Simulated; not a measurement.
```yaml
crystal:
  lattice:
    - [5.71591, -0.00229, 0.00000]
    - [0.00420, 9.39338, 0.00000]
    - [0.00000, 0.00000, 5.09158]
  atoms:
    - { symbol: Ti, position: [0.56900, 0.37499, 0.29468] }
    - { symbol: Ti, position: [0.56900, 0.87499, 0.29469] }
    - { symbol: Sn, position: [0.91731, 0.37501, 0.79466] }
    - { symbol: Sn, position: [0.91731, 0.87501, 0.79467] }
    - { symbol: Ti, position: [0.43100, 0.12501, 0.79468] }
    - { symbol: Ti, position: [0.43100, 0.62501, 0.79469] }
    - { symbol: Sn, position: [0.08269, 0.12499, 0.29466] }
    - { symbol: Sn, position: [0.08269, 0.62499, 0.29467] }
    - { symbol: O, position: [0.84935, 0.48716, 0.12962] }
    - { symbol: O, position: [0.84934, 0.98716, 0.12963] }
    - { symbol: O, position: [0.62730, 0.49166, 0.61655] }
    - { symbol: O, position: [0.62730, 0.99166, 0.61655] }
    - { symbol: O, position: [0.15065, 0.01284, 0.62962] }
    - { symbol: O, position: [0.15066, 0.51284, 0.62963] }
    - { symbol: O, position: [0.37270, 0.00834, 0.11655] }
    - { symbol: O, position: [0.37270, 0.50834, 0.11655] }
    - { symbol: O, position: [0.37269, 0.24166, 0.47277] }
    - { symbol: O, position: [0.37268, 0.74166, 0.47278] }
    - { symbol: O, position: [0.15065, 0.23716, 0.95971] }
    - { symbol: O, position: [0.15066, 0.73716, 0.95970] }
    - { symbol: O, position: [0.62731, 0.25834, 0.97277] }
    - { symbol: O, position: [0.62732, 0.75834, 0.97278] }
    - { symbol: O, position: [0.84935, 0.26284, 0.45971] }
    - { symbol: O, position: [0.84934, 0.76284, 0.45970] }
```

Levels used, each named beside its values: PBE (plane waves to 420 eV, PAW); HSE06 (plane waves to 420 eV, PAW). Geometries and values that name no level are of the first. Spin–orbit coupling is left out; the runs are not spin-polarised. Its k-point mesh 4×2×4, Fermi–Dirac width 0.01 eV. HSE06 ran on meshes of its own (3×2×3); its edges and gaps are taken over the mesh and over extra points off it, mostly where PBE has its edges.

Q: Give the composition and order of this alloy cell, and its volume, bond lengths and gap.

A: A 24-atom cell of (Ti,Sn)O2 started in the polar orthorhombic (Pca2_1) structure, site fractions Ti 0.500, Sn 0.500, short-range order 0.00 among the nearest mixed sites of the first mixed sublattice (0 is random, a negative value favours unlike neighbours), space group P2_12_12 at the end, an ordered arrangement that its symmetry holds.
```
Property                                                                                                                                                                                                                            Result
--------------------------------------------------------  --------------------------------------------------------------------------------------------------------------------------------------------------------------------------------
volume per atom                                                                                                                                                                                                                   11.39 Å³
O–Ti bonds (within 1.22 times the sum of covalent radii)                                                                                                                                      2.001 Å on average, from 1.911 to 2.094 (24)
O–Sn bonds (within 1.22 times the sum of covalent radii)                                                                                                                                      2.089 Å on average, from 2.040 to 2.184 (24)
check of the structure type                               not passed: over a tenth of the atoms count other neighbours than the ideal type within 1.2 times their shortest bond (scaled by covalent radii), so no mixing enthalpy is given
PBE gap over the mesh and listed points off it                                                                                                                                                                                     2.35 eV
HSE06 gap (3×2×3 mesh)                                                                                                                                                                                                             4.00 eV
```
